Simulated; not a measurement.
Results of PBE-D4 (plane waves, PAW) for TiSi (Pnma, No. 62; cell taken from a computed entry).

Run with plane-wave cutoff 500 eV, no spin polarisation, scalar-relativistic PAW data made under PBE.

Computed at the level's own relaxed cell.

### Question
What does this level give for the volume per atom?

### Answer

volume per atom: 14.55 Å³/atom

Note: the relaxation could not lower the start's symmetry, so the cell can be a saddle point above a distorted one.

The computed numbers hold no vibrational or temperature effects.

Cost on a shared machine: roughly 5 core-minutes.

The program is a first-principles code.
